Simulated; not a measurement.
System: Nb₂O₅ (C2/m, No. 12, 7 atoms in the cell; start mp-1595). Method: PBEsol (PAW).

Numerical settings: plane-wave cutoff 520 eV, 10×10×8 k mesh (along the axes of the cell as run), Fermi–Dirac smearing 0.01 eV, no spin polarisation, scalar-relativistic PAW data made under PBE.

Cell (relaxed at this level):

Space group C2/m (No. 12); a = 12.867 Å, b = 3.820 Å, c = 3.960 Å, α = 90.00°, β = 90.66°, γ = 90.00°

```
atom  site  symmetry       x       y       z
----  ----  --------  ------  ------  ------
Nb      4i         m  0.1466  0.0000  0.0629
O       4i         m  0.1489  0.0000  0.5133
O       2a       2/m  0.0000  0.0000  0.0000
O       4i         m  0.1848  0.5000  0.0038
```
(The calculation used a cell of 7 atoms; values per cell refer to that cell.)

**Question.** What does this level give for the band gap, Γ–Γ gap and bulk modulus B0?

**Answer.** 
- band gap = 2.19 eV (on the SCF k mesh)
- Γ–Γ gap = 3.13 eV
- bulk modulus B0 = 159 GPa

Note: the relaxation could not lower the start's symmetry, so the cell can be a saddle point above a distorted one; the bulk modulus is −V dP/dV from two relaxed cells at ±2 % in volume.

Spin–orbit coupling is not included.

Static lattice: no zero-point or thermal effects.

It cost roughly 5 core-minutes of CPU time.

A start named mp-… is a Materials Project structure, which need not be a measured phase.
